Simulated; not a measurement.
Consider this model of amorphous Al$_{28}$O$_{45}$La$_{2}$.

```xyz
75
Lattice="9.4590 0.0000 0.0000 0.0000 9.4590 0.0000 0.0000 0.0000 9.4590" Properties=species:S:1:pos:R:3 pbc="T T T"
Al     7.8964     7.0706     1.8710
Al     8.1841     4.4725     7.1685
Al     1.0449     7.8617     0.3276
Al     7.5099     3.6264     2.1805
Al     8.3827     2.1837     4.8591
Al     7.1311     7.2117     7.0875
Al     5.0149     4.4514     7.4381
Al     1.6228     5.3034     7.8460
Al     4.9807     2.5064     2.0834
Al     5.8676     9.4495     2.3857
Al     2.8518     4.8622     1.9134
Al     5.3501     2.8246     4.5574
Al     0.9513     2.1525     6.7839
Al     2.9020     3.3495     9.0817
Al     3.8576     7.2498     7.8340
Al     3.1457     0.3391     0.4996
Al     1.4649     7.9028     6.5374
Al     9.0484     0.1572     7.9814
Al     4.5709     1.0906     7.7528
Al     8.2357     8.6140     4.7839
Al     3.9660     9.0248     5.0255
Al     3.3415     7.9196     2.7297
Al     6.6059     0.7282     6.2673
Al     0.4815     1.6840     0.8133
Al     2.0882     2.6084     3.5383
Al     7.0956     2.3784     8.8536
Al     9.3869     4.9569     0.6835
Al     0.9492     0.3304     3.9496
O      5.5629     6.6668     7.6360
O      2.1781     1.7566     0.0951
O      4.5232     0.7865     1.4472
O      4.3323     2.7911     8.1053
O      9.2620     5.1591     8.3808
O      0.1889     9.3857     0.3193
O      6.7178     3.9270     7.9995
O      8.4140     3.5332     3.7122
O      6.0418     1.4466     3.3211
O      4.6949     0.8294     5.9875
O      5.8562     3.9692     3.1237
O      0.1702     6.7523     1.3602
O      1.8026     4.8418     0.4292
O      7.6956     5.3196     1.5365
O      3.3335     7.8242     6.1670
O      8.8218     1.8820     8.5649
O      0.5113     8.2212     4.9955
O      6.7889     8.3214     1.4606
O      2.5241     8.3231     1.2461
O      1.2786     6.0539     6.2474
O      1.2941     1.3951     2.4742
O      4.9352     4.2948     5.6617
O      6.6728     8.3980     5.7365
O      6.7264     2.3423     5.5600
O      3.8113     2.4865     3.6685
O      9.1170     3.2566     1.2014
O      8.5100     7.9428     7.8467
O      2.5948     9.0351     3.8908
O      8.4070     0.6575     6.2257
O      6.3280     0.9688     8.0298
O      3.5399     5.3774     8.0282
O      1.8339     3.4617     7.6001
O      3.6252     6.2164     2.7066
O      1.3027     1.8456     4.9830
O      7.8981     7.1544     3.6707
O      3.9038     9.0879     8.4951
O      3.8687     3.6265     1.1753
O      4.9139     8.3491     3.5797
O      8.6035     0.5896     3.7688
O      7.6438     5.7892     6.0911
O      6.5383     2.5931     1.0324
O      1.8814     7.2747     8.3130
O      1.2560     0.3130     7.2008
O      1.7579     4.2859     3.1699
O      9.1123     3.3322     6.1795
La     0.1311     5.4760     4.4184
La     5.6920     5.9779     4.2890
```

Calculation: PBE, scalar-relativistic without spin-orbit coupling (plane waves to 420 eV, PAW).

It comes from a melt-quench run on a machine-learned potential (CHGNet), relaxed afterwards by DFT. O atoms were pushed apart under 1.9 Å during the dynamics, to hinder bonds among them. The hot cell started wider than the set density and was brought back towards it in steps. It is the lowest in DFT energy of 2 quenches. It is a model cell: composition and starting density were chosen by hand, and all elements were melted together. No dispersion term was used. Its density started from a set value of 3.44 and ended at 3.44 g/cm³. The simulated quench (nominally 280 K/ps over its main leg) is rapid and tends to freeze in more defects than a deposited or slowly cooled glass has. A cell of this size samples the disorder only roughly. The volume was held where the preparation left it, at a PBE pressure of 3.1 GPa. Stress components on the final sampling reach 5.7 GPa.

Cut-offs for bonds: Al-Al 2.66 Å, Al-O 2.20 Å, Al-La 3.31 Å, O-O 1.58 Å, O-La 3.00 Å, La-La 3.96 Å. Two cations that share two anions don't count as bonded, nor two that share one unless they lie closer than Al-Al 2.59 Å, Al-La 3.22 Å, La-La 3.85 Å.

**Question.** Give the coordination numbers, mean bond lengths and angles.

**Answer.** 
The mean coordination of Al by anions is 4.57 (14 with 4, 12 with 5, 2 with 6) and the mean coordination of O is 3.16 (3 with 2, 32 with 3, 10 with 4). The mean coordination of La by anions is 7.00 (2 with 7) and the mean Al-O bond is 1.842 Å (spread 0.083 Å, 128 counted). The mean O-La bond is 2.555 Å (spread 0.213 Å, 14 counted), the bond angle at Al is mean 107.4°, spread 24.4° and the bond angle at O comes out as mean 113.7°, spread 18.1°. The bond angle at La is mean 99.9°, spread 32.4°.

**Question.** List the pairs of like atoms that count as bonded by the rules above.

**Answer.** There are none by these rules.

**Question.** What Bader charges do the atoms carry, from a run on the zone centre alone?

**Answer.** Means (range): Al +2.53 e (+2.51 to +2.55), O -1.67 e (-1.71 to -1.54), La +2.14 e (+2.13 to +2.15).
```
atom  charge (e)
----  ----------
Al1        +2.52
Al2        +2.52
Al3        +2.53
Al4        +2.54
Al5        +2.54
Al6        +2.51
Al7        +2.53
Al8        +2.55
Al9        +2.55
Al10       +2.52
Al11       +2.52
Al12       +2.54
Al13       +2.53
Al14       +2.55
Al15       +2.53
Al16       +2.52
Al17       +2.53
Al18       +2.53
Al19       +2.52
Al20       +2.52
Al21       +2.53
Al22       +2.52
Al23       +2.53
Al24       +2.54
Al25       +2.52
Al26       +2.53
Al27       +2.53
Al28       +2.53
O29        -1.66
O30        -1.70
O31        -1.69
O32        -1.69
O33        -1.69
O34        -1.68
O35        -1.70
O36        -1.59
O37        -1.66
O38        -1.71
O39        -1.59
O40        -1.70
O41        -1.70
O42        -1.68
O43        -1.69
O44        -1.69
O45        -1.68
O46        -1.65
O47        -1.71
O48        -1.54
O49        -1.68
O50        -1.56
O51        -1.70
O52        -1.69
O53        -1.69
O54        -1.68
O55        -1.65
O56        -1.69
O57        -1.70
O58        -1.70
O59        -1.68
O60        -1.68
O61        -1.64
O62        -1.70
O63        -1.59
O64        -1.69
O65        -1.69
O66        -1.68
O67        -1.68
O68        -1.61
O69        -1.69
O70        -1.70
O71        -1.67
O72        -1.62
O73        -1.67
La74       +2.13
La75       +2.15
```
